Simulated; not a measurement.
## How the bulk modulus B0 of cubic perovskite PbTiO3 (cubic high-temperature phase) moves with the method

No measured value is used here.

```tsv
level (code)	value (GPa)	cell (Å³/atom)
LDA	(withheld)	11.72
PBE	173	12.48
PBE+SOC	173	12.48
PBEsol	190	12.04
PBEsol+SOC	190	12.04
r²SCAN	193	12.19
r²SCAN+SOC	192	12.18
HSE06	(withheld)	12.07
PBE0	(withheld)	12.07
```

Fill in the missing entries.


- LDA, value (GPa): 206
- HSE06, value (GPa): 197
- PBE0, value (GPa): 199

Density-functional levels without +SOC have no spin–orbit coupling. LDA, PBE, PBE+SOC, PBEsol, PBEsol+SOC, r²SCAN, r²SCAN+SOC, HSE06, PBE0: the relaxation could not lower the start's symmetry, so the cell can be a saddle point above a distorted one. Each level is taken at its own relaxed cell. Cutoffs and k meshes differ between the levels. The program's density-functional and Hartree–Fock values are scalar-relativistic unless marked +SOC, with PAW data made under PBE.
